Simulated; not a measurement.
Starting geometry of a relaxation of a model of amorphous Si32O66 on silicon (110), as an ab initio quench left it, thermal displacements included (the thermostat lags, so the frame can be far hotter than the set 300 K). It is a model cell: composition and starting density were chosen by hand.

```yaml
crystal:
  lattice:
    - [10.94000, 0.00000, 0.00000]
    - [0.00000, 11.60360, 0.00000]
    - [0.00000, 0.00000, 24.16243]
  atoms:
    - { symbol: Si, position: [0.23966, 0.00419, 0.01370] }
    - { symbol: Si, position: [0.12407, 0.16245, 0.02701] }
    - { symbol: Si, position: [0.30541, 0.36605, 0.99375] }
    - { symbol: Si, position: [0.11553, 0.46059, 0.99784] }
    - { symbol: Si, position: [0.23104, 0.66631, 0.01041] }
    - { symbol: Si, position: [0.08406, 0.84505, 0.99819] }
    - { symbol: Si, position: [0.77130, 0.99260, 0.01872] }
    - { symbol: Si, position: [0.60535, 0.15264, 0.01007] }
    - { symbol: Si, position: [0.73786, 0.31576, 0.00340] }
    - { symbol: Si, position: [0.62684, 0.48527, 0.01103] }
    - { symbol: Si, position: [0.76089, 0.65768, 0.01484] }
    - { symbol: Si, position: [0.64830, 0.82733, 0.01486] }
    - { symbol: Si, position: [0.37958, 0.99372, 0.08905] }
    - { symbol: Si, position: [0.98527, 0.14969, 0.09838] }
    - { symbol: Si, position: [0.36225, 0.33526, 0.08845] }
    - { symbol: Si, position: [0.01342, 0.49103, 0.08257] }
    - { symbol: Si, position: [0.36901, 0.65251, 0.08567] }
    - { symbol: Si, position: [0.01529, 0.81772, 0.09277] }
    - { symbol: Si, position: [0.87438, 0.98352, 0.10140] }
    - { symbol: Si, position: [0.49060, 0.15294, 0.09124] }
    - { symbol: Si, position: [0.86906, 0.32870, 0.08634] }
    - { symbol: Si, position: [0.50042, 0.49198, 0.09024] }
    - { symbol: Si, position: [0.88210, 0.65472, 0.09362] }
    - { symbol: Si, position: [0.50448, 0.81228, 0.08757] }
    - { symbol: Si, position: [0.25000, 0.00000, 0.17250] }
    - { symbol: Si, position: [0.12495, 0.16667, 0.17250] }
    - { symbol: Si, position: [0.25000, 0.33334, 0.17250] }
    - { symbol: Si, position: [0.12495, 0.50002, 0.17250] }
    - { symbol: Si, position: [0.25000, 0.66669, 0.17250] }
    - { symbol: Si, position: [0.12495, 0.83336, 0.17250] }
    - { symbol: Si, position: [0.75000, 0.00000, 0.17250] }
    - { symbol: Si, position: [0.62495, 0.16667, 0.17250] }
    - { symbol: Si, position: [0.75000, 0.33334, 0.17250] }
    - { symbol: Si, position: [0.62495, 0.50002, 0.17250] }
    - { symbol: Si, position: [0.75000, 0.66669, 0.17250] }
    - { symbol: Si, position: [0.62495, 0.83336, 0.17250] }
    - { symbol: Si, position: [0.37495, 0.00000, 0.25254] }
    - { symbol: Si, position: [0.00000, 0.16667, 0.25254] }
    - { symbol: Si, position: [0.37495, 0.33334, 0.25254] }
    - { symbol: Si, position: [0.00000, 0.50002, 0.25254] }
    - { symbol: Si, position: [0.37495, 0.66669, 0.25254] }
    - { symbol: Si, position: [0.00000, 0.83336, 0.25254] }
    - { symbol: Si, position: [0.87495, 0.00000, 0.25254] }
    - { symbol: Si, position: [0.50000, 0.16667, 0.25254] }
    - { symbol: Si, position: [0.87495, 0.33334, 0.25254] }
    - { symbol: Si, position: [0.50000, 0.50002, 0.25254] }
    - { symbol: Si, position: [0.87495, 0.66669, 0.25254] }
    - { symbol: Si, position: [0.50000, 0.83336, 0.25254] }
    - { symbol: Si, position: [0.23535, 0.00754, 0.32416] }
    - { symbol: Si, position: [0.10909, 0.16514, 0.33199] }
    - { symbol: Si, position: [0.25023, 0.32945, 0.33451] }
    - { symbol: Si, position: [0.13573, 0.49490, 0.33518] }
    - { symbol: Si, position: [0.26116, 0.67451, 0.33620] }
    - { symbol: Si, position: [0.11215, 0.83024, 0.33123] }
    - { symbol: Si, position: [0.75601, 0.99462, 0.33369] }
    - { symbol: Si, position: [0.62848, 0.15718, 0.33801] }
    - { symbol: Si, position: [0.74099, 0.32765, 0.33626] }
    - { symbol: Si, position: [0.61891, 0.49470, 0.33730] }
    - { symbol: Si, position: [0.73235, 0.67045, 0.32344] }
    - { symbol: Si, position: [0.60841, 0.83889, 0.33447] }
    - { symbol: Si, position: [0.36855, 0.00255, 0.40341] }
    - { symbol: Si, position: [0.98917, 0.18257, 0.43048] }
    - { symbol: Si, position: [0.36663, 0.31623, 0.41864] }
    - { symbol: Si, position: [0.98367, 0.52770, 0.40965] }
    - { symbol: Si, position: [0.37446, 0.66172, 0.42280] }
    - { symbol: Si, position: [0.99380, 0.84270, 0.40578] }
    - { symbol: Si, position: [0.85829, 0.00331, 0.41783] }
    - { symbol: Si, position: [0.50193, 0.16295, 0.41340] }
    - { symbol: Si, position: [0.86420, 0.36196, 0.40984] }
    - { symbol: Si, position: [0.48410, 0.48481, 0.42900] }
    - { symbol: Si, position: [0.85541, 0.68258, 0.39719] }
    - { symbol: Si, position: [0.50039, 0.82523, 0.41579] }
    - { symbol: Si, position: [0.61991, 0.69412, 0.56980] }
    - { symbol: Si, position: [0.35703, 0.46193, 0.80933] }
    - { symbol: Si, position: [0.35912, 0.23026, 0.73271] }
    - { symbol: Si, position: [0.05097, 0.10893, 0.64391] }
    - { symbol: Si, position: [0.70354, 0.98107, 0.71137] }
    - { symbol: Si, position: [0.50294, 0.10173, 0.64052] }
    - { symbol: Si, position: [0.21917, 0.27319, 0.49236] }
    - { symbol: Si, position: [0.27315, 0.93831, 0.60332] }
    - { symbol: Si, position: [0.01009, 0.10709, 0.84574] }
    - { symbol: Si, position: [0.11362, 0.61582, 0.60246] }
    - { symbol: Si, position: [0.86883, 0.10023, 0.73551] }
    - { symbol: Si, position: [0.93180, 0.31982, 0.68817] }
    - { symbol: Si, position: [0.78277, 0.61806, 0.88810] }
    - { symbol: Si, position: [0.31049, 0.10071, 0.81201] }
    - { symbol: Si, position: [0.02903, 0.45040, 0.52265] }
    - { symbol: Si, position: [0.98329, 0.59101, 0.71027] }
    - { symbol: Si, position: [0.19131, 0.78975, 0.50822] }
    - { symbol: Si, position: [0.73528, 0.71317, 0.68598] }
    - { symbol: Si, position: [0.48499, 0.65718, 0.74742] }
    - { symbol: Si, position: [0.96298, 0.28780, 0.92665] }
    - { symbol: Si, position: [0.13542, 0.62416, 0.81914] }
    - { symbol: Si, position: [0.35548, 0.69282, 0.63384] }
    - { symbol: Si, position: [0.61141, 0.21792, 0.53442] }
    - { symbol: Si, position: [0.66192, 0.83459, 0.89540] }
    - { symbol: Si, position: [0.67732, 0.82627, 0.46761] }
    - { symbol: Si, position: [0.28934, 0.33819, 0.61410] }
    - { symbol: Si, position: [0.49061, 0.90245, 0.79741] }
    - { symbol: Si, position: [0.38265, 0.13428, 0.93254] }
    - { symbol: Si, position: [0.87462, 0.23528, 0.57470] }
    - { symbol: Si, position: [0.40479, 0.50457, 0.93954] }
    - { symbol: Si, position: [0.90546, 0.94203, 0.94493] }
    - { symbol: Si, position: [0.63413, 0.46187, 0.49112] }
    - { symbol: O, position: [0.04978, 0.23870, 0.67320] }
    - { symbol: O, position: [0.37508, 0.15169, 0.86699] }
    - { symbol: O, position: [0.77484, 0.72644, 0.45590] }
    - { symbol: O, position: [0.85391, 0.53845, 0.85060] }
    - { symbol: O, position: [0.36277, 0.33152, 0.78047] }
    - { symbol: O, position: [0.46912, 0.18013, 0.69737] }
    - { symbol: O, position: [0.45203, 0.76631, 0.79112] }
    - { symbol: O, position: [0.84138, 0.62870, 0.70036] }
    - { symbol: O, position: [0.79817, 0.87472, 0.91112] }
    - { symbol: O, position: [0.94061, 0.33134, 0.53125] }
    - { symbol: O, position: [0.11030, 0.71713, 0.55452] }
    - { symbol: O, position: [0.76282, 0.84767, 0.70015] }
    - { symbol: O, position: [0.81625, 0.29727, 0.94297] }
    - { symbol: O, position: [0.25241, 0.24092, 0.55627] }
    - { symbol: O, position: [0.15609, 0.02116, 0.62295] }
    - { symbol: O, position: [0.39595, 0.64657, 0.69495] }
    - { symbol: O, position: [0.28291, 0.81761, 0.64111] }
    - { symbol: O, position: [0.92649, 0.05657, 0.79530] }
    - { symbol: O, position: [0.40043, 0.00930, 0.62400] }
    - { symbol: O, position: [0.21619, 0.51410, 0.79639] }
    - { symbol: O, position: [0.52206, 0.17890, 0.58347] }
    - { symbol: O, position: [0.05926, 0.65337, 0.66021] }
    - { symbol: O, position: [0.96077, 0.12368, 0.58932] }
    - { symbol: O, position: [0.59620, 0.35285, 0.53372] }
    - { symbol: O, position: [0.47371, 0.68912, 0.59117] }
    - { symbol: O, position: [0.07909, 0.81430, 0.46490] }
    - { symbol: O, position: [0.82426, 0.63007, 0.95348] }
    - { symbol: O, position: [0.10211, 0.18225, 0.47262] }
    - { symbol: O, position: [0.29352, 0.23981, 0.95827] }
    - { symbol: O, position: [0.32003, 0.62934, 0.95730] }
    - { symbol: O, position: [0.57228, 0.90696, 0.85170] }
    - { symbol: O, position: [0.38530, 0.44262, 0.87887] }
    - { symbol: O, position: [0.84536, 0.32227, 0.63019] }
    - { symbol: O, position: [0.68082, 0.70220, 0.87189] }
    - { symbol: O, position: [0.74955, 0.95259, 0.46241] }
    - { symbol: O, position: [0.54826, 0.51485, 0.94975] }
    - { symbol: O, position: [0.75500, 0.41678, 0.45314] }
    - { symbol: O, position: [0.56508, 0.96449, 0.74385] }
    - { symbol: O, position: [0.62659, 0.80896, 0.52901] }
    - { symbol: O, position: [0.25745, 0.59077, 0.61824] }
    - { symbol: O, position: [0.57217, 0.84159, 0.95527] }
    - { symbol: O, position: [0.96377, 0.01938, 0.89918] }
    - { symbol: O, position: [0.04289, 0.19489, 0.97499] }
    - { symbol: O, position: [0.57582, 0.15764, 0.47369] }
    - { symbol: O, position: [0.71153, 0.71470, 0.62177] }
    - { symbol: O, position: [0.61714, 0.67068, 0.72273] }
    - { symbol: O, position: [0.98515, 0.44644, 0.70159] }
    - { symbol: O, position: [0.52651, 0.13902, 0.95232] }
    - { symbol: O, position: [0.98723, 0.54686, 0.48184] }
    - { symbol: O, position: [0.15049, 0.10053, 0.82910] }
    - { symbol: O, position: [0.75970, 0.19133, 0.53955] }
    - { symbol: O, position: [0.32589, 0.01261, 0.95293] }
    - { symbol: O, position: [0.99166, 0.23792, 0.86599] }
    - { symbol: O, position: [0.35930, 0.96283, 0.80492] }
    - { symbol: O, position: [0.04945, 0.64183, 0.76214] }
    - { symbol: O, position: [0.28592, 0.69232, 0.47609] }
    - { symbol: O, position: [0.27935, 0.26330, 0.67516] }
    - { symbol: O, position: [0.63653, 0.03778, 0.64981] }
    - { symbol: O, position: [0.63633, 0.57083, 0.53684] }
    - { symbol: O, position: [0.86541, 0.23810, 0.73801] }
    - { symbol: O, position: [0.46940, 0.53967, 0.78522] }
    - { symbol: O, position: [0.27040, 0.88886, 0.53970] }
    - { symbol: O, position: [0.04349, 0.40718, 0.94148] }
    - { symbol: O, position: [0.16748, 0.40601, 0.49938] }
    - { symbol: O, position: [0.02510, 0.52379, 0.57868] }
    - { symbol: O, position: [0.98335, 0.04014, 0.69320] }
```

Level of theory: PBE, scalar-relativistic without spin-orbit coupling (plane waves to 420 eV, PAW). Sampling: the zone centre alone; Fermi-Dirac width 0.05 eV; no spin polarisation. One k-point is coarse where levels lie close to the Fermi energy, as here: forces can move by some tenths of an eV/Å on a denser mesh. The cell may change along c alone.

Bonds are counted up to Si-Si 2.60 Å, Si-O 1.90 Å, O-O 1.58 Å. Two cations that share two anions don't count as bonded, nor two that share one unless they lie closer than Si-Si 2.38 Å.

**Question.** What does the relaxation do?

**Answer.** The energy falls by 74 meV/atom in 17 steps, and the largest force component goes from 3.40 to 0.020 eV/Å. The run converged. The volume changes by -1.7 %, to 3016.4 Å³ (the energy change holds a step of up to some meV/atom where a fresh plane-wave basis is taken at the new cell). Stress components of up to 1.0 GPa stay. Mean coordination at one set of cut-offs (metal atoms count anions alone where O, N, F or Cl are present; crystal and film together): Si 3.84 to 3.91, O 1.98 to 1.98. A later run seeded with moments kept them.

**Question.** How do the atoms move (Å, apart from the cell's own change and a common shift)?

**Answer.** 
| atom | dx | dy | dz |
|---|---|---|---|
| O109 | 0.48 | 0.08 | -0.30 |
| Si93 | 0.03 | -0.48 | 0.19 |
| O108 | -0.26 | -0.44 | 0.04 |
| O159 | -0.07 | -0.36 | 0.32 |
| Si98 | 0.35 | -0.17 | -0.18 |
| O169 | 0.34 | -0.21 | 0.15 |
| O146 | 0.42 | 0.00 | 0.05 |
| O149 | 0.07 | -0.41 | 0.05 |
| O130 | 0.09 | 0.39 | 0.04 |
| O110 | 0.29 | -0.24 | 0.11 |
| O113 | 0.17 | 0.01 | -0.34 |
| Si5 | -0.06 | -0.19 | -0.32 |
| O145 | 0.20 | -0.17 | -0.22 |
| O112 | 0.05 | 0.00 | 0.33 |
| O124 | 0.25 | -0.21 | -0.05 |
| O134 | 0.06 | -0.13 | -0.30 |
| Si61 | 0.00 | -0.06 | 0.32 |
| Si2 | -0.24 | -0.20 | -0.03 |
| O143 | 0.18 | 0.02 | 0.22 |
| O161 | 0.25 | -0.07 | -0.13 |
| Si70 | -0.09 | 0.16 | -0.22 |
| O129 | 0.09 | 0.16 | 0.21 |
| Si49 | 0.13 | -0.02 | 0.25 |
| O128 | -0.25 | 0.11 | -0.03 |
| Si74 | 0.23 | -0.13 | -0.06 |
| O135 | 0.22 | 0.12 | -0.08 |
| O142 | 0.09 | -0.25 | -0.05 |
| O144 | 0.11 | 0.18 | -0.16 |
| O138 | 0.07 | 0.00 | -0.25 |
| O170 | -0.24 | -0.04 | -0.08 |
| Si1 | -0.05 | -0.16 | -0.18 |
| O141 | -0.09 | -0.04 | 0.22 |
| Si16 | -0.19 | -0.07 | 0.13 |
| Si52 | -0.21 | 0.13 | 0.03 |
| Si18 | -0.17 | 0.11 | -0.13 |
| Si24 | -0.16 | 0.17 | -0.08 |
| O166 | -0.15 | 0.14 | 0.12 |
| O117 | 0.10 | 0.19 | 0.09 |
| Si65 | -0.07 | 0.22 | -0.03 |
| O158 | 0.11 | 0.19 | -0.07 |
| Si69 | -0.18 | -0.04 | 0.12 |
| O151 | -0.08 | -0.11 | 0.18 |
| O125 | 0.14 | 0.06 | 0.16 |
| O162 | 0.11 | -0.18 | -0.04 |
| O147 | -0.16 | 0.15 | 0.01 |
| Si14 | -0.02 | 0.17 | 0.14 |
| O139 | 0.17 | 0.03 | 0.14 |
| O167 | -0.04 | 0.20 | 0.07 |
| O160 | -0.06 | 0.20 | 0.06 |
| O165 | 0.13 | 0.08 | 0.15 |
| O154 | 0.07 | -0.04 | -0.19 |
| Si71 | 0.05 | 0.18 | 0.10 |
| O119 | 0.08 | 0.03 | 0.19 |
| O122 | -0.08 | 0.12 | 0.14 |
| Si92 | 0.07 | 0.16 | 0.11 |
| Si15 | 0.16 | -0.09 | 0.06 |
| Si88 | -0.01 | -0.16 | 0.12 |
| Si64 | -0.19 | -0.04 | 0.00 |
| Si78 | 0.16 | -0.11 | 0.02 |
| Si96 | 0.10 | -0.02 | -0.16 |
| Si72 | 0.05 | 0.17 | -0.09 |
| Si54 | 0.15 | 0.10 | -0.06 |
| Si75 | 0.15 | -0.07 | -0.09 |
| Si85 | -0.04 | -0.18 | -0.06 |
| O121 | 0.11 | 0.06 | 0.14 |
| Si7 | -0.05 | 0.04 | -0.18 |
| Si6 | 0.09 | -0.15 | -0.07 |
| Si60 | 0.09 | -0.01 | -0.17 |
| Si8 | 0.16 | -0.01 | -0.10 |
| O118 | 0.15 | -0.11 | -0.02 |
| Si36 | -0.13 | -0.07 | -0.11 |
| O115 | -0.09 | 0.12 | 0.12 |
| Si51 | -0.18 | 0.03 | 0.04 |
| Si103 | 0.12 | -0.09 | -0.11 |
| O120 | -0.06 | 0.03 | 0.17 |
| Si3 | -0.06 | -0.06 | 0.16 |
| Si80 | 0.05 | 0.04 | 0.16 |
| Si58 | -0.14 | 0.10 | -0.03 |
| O126 | 0.00 | -0.08 | 0.16 |
| O164 | -0.06 | -0.08 | -0.15 |
| Si53 | -0.17 | -0.05 | 0.00 |
| Si17 | -0.12 | 0.10 | -0.06 |
| Si97 | 0.03 | 0.12 | 0.12 |
| O155 | -0.04 | 0.15 | 0.08 |
| Si57 | -0.08 | 0.11 | -0.10 |
| Si13 | -0.16 | 0.00 | -0.04 |
| Si48 | -0.14 | 0.03 | -0.08 |
| Si19 | -0.04 | 0.10 | -0.13 |
| Si94 | 0.07 | 0.06 | 0.14 |
| Si56 | -0.11 | 0.10 | -0.07 |
| O150 | 0.05 | 0.10 | 0.12 |
| Si62 | -0.04 | 0.02 | -0.16 |
| Si77 | -0.03 | -0.13 | -0.09 |
| O106 | -0.04 | 0.13 | -0.08 |
| Si4 | -0.03 | 0.09 | 0.13 |
| O153 | 0.13 | -0.04 | -0.09 |
| O105 | 0.14 | -0.05 | -0.07 |
| Si101 | 0.07 | 0.13 | -0.06 |
| O156 | -0.10 | 0.06 | -0.11 |
| Si21 | -0.12 | -0.02 | 0.10 |
| Si102 | -0.06 | -0.14 | -0.04 |
| Si104 | -0.14 | 0.06 | 0.00 |
| Si31 | -0.14 | -0.07 | 0.02 |
| Si50 | -0.03 | 0.01 | 0.15 |
| O127 | 0.05 | 0.09 | -0.11 |
| Si91 | 0.02 | 0.05 | 0.14 |
| Si66 | 0.10 | 0.09 | 0.06 |
| O107 | -0.14 | -0.04 | -0.04 |
| Si33 | -0.15 | -0.01 | -0.01 |
| Si86 | -0.06 | 0.07 | -0.11 |
| Si38 | -0.12 | 0.00 | 0.08 |
| Si83 | -0.03 | -0.13 | 0.05 |
| Si82 | 0.07 | 0.10 | 0.07 |
| O136 | 0.04 | -0.11 | -0.08 |
| Si46 | -0.14 | 0.01 | 0.03 |
| Si84 | 0.08 | -0.11 | -0.03 |
| Si87 | 0.13 | -0.04 | 0.02 |
| Si55 | -0.10 | 0.09 | 0.00 |
| Si11 | -0.11 | -0.07 | -0.03 |
| Si26 | -0.04 | -0.03 | 0.13 |
| O163 | -0.01 | 0.09 | -0.10 |
| Si89 | -0.08 | 0.07 | 0.08 |
| O131 | -0.06 | 0.07 | -0.09 |
| Si35 | -0.06 | -0.03 | -0.11 |
| Si68 | -0.11 | -0.04 | 0.06 |
| Si39 | -0.12 | 0.00 | 0.05 |
| O132 | 0.04 | 0.08 | -0.09 |
| Si37 | -0.12 | 0.04 | -0.03 |
| Si22 | -0.10 | 0.07 | 0.04 |
| Si47 | -0.06 | -0.03 | -0.11 |
| O133 | 0.04 | -0.01 | 0.12 |
| Si29 | -0.07 | -0.05 | -0.09 |
| Si25 | -0.09 | -0.04 | -0.07 |
| Si44 | -0.11 | 0.00 | 0.04 |
| O116 | 0.09 | -0.01 | -0.07 |
| O114 | 0.08 | 0.07 | -0.04 |
| Si81 | 0.10 | 0.01 | 0.05 |
| Si32 | -0.10 | -0.04 | 0.00 |
| Si90 | 0.04 | -0.04 | 0.09 |
| Si30 | -0.05 | -0.05 | -0.08 |
| Si28 | -0.03 | -0.07 | -0.07 |
| Si10 | -0.06 | 0.08 | 0.03 |
| Si20 | 0.07 | 0.04 | -0.06 |
| O137 | 0.09 | -0.05 | 0.00 |
| Si76 | -0.08 | -0.06 | -0.03 |
| Si34 | -0.10 | 0.01 | 0.01 |
| Si41 | -0.10 | 0.01 | 0.00 |
| O157 | 0.03 | 0.05 | 0.08 |
| Si95 | -0.02 | 0.10 | 0.00 |
| Si45 | -0.10 | 0.02 | 0.01 |
| O152 | -0.03 | 0.08 | -0.04 |
| Si100 | -0.02 | 0.08 | -0.04 |
| O148 | -0.05 | 0.05 | 0.06 |
| Si23 | -0.01 | 0.02 | -0.09 |
| Si42 | -0.07 | -0.02 | -0.06 |
| Si73 | -0.01 | -0.03 | 0.08 |
| Si63 | -0.05 | 0.05 | -0.05 |
| Si67 | 0.08 | 0.01 | 0.03 |
| Si12 | -0.06 | 0.00 | -0.06 |
| Si43 | -0.07 | -0.03 | 0.00 |
| O123 | 0.04 | 0.03 | -0.05 |
| O111 | -0.03 | 0.06 | 0.03 |
| Si27 | -0.04 | -0.05 | -0.03 |
| Si9 | 0.02 | 0.05 | 0.04 |
| O168 | 0.04 | -0.03 | 0.01 |
| Si99 | 0.04 | 0.02 | -0.02 |
| Si40 | -0.05 | -0.01 | -0.02 |
| Si79 | 0.03 | -0.03 | -0.03 |
| O140 | -0.02 | -0.02 | 0.02 |
| Si59 | 0.01 | -0.01 | 0.02 |
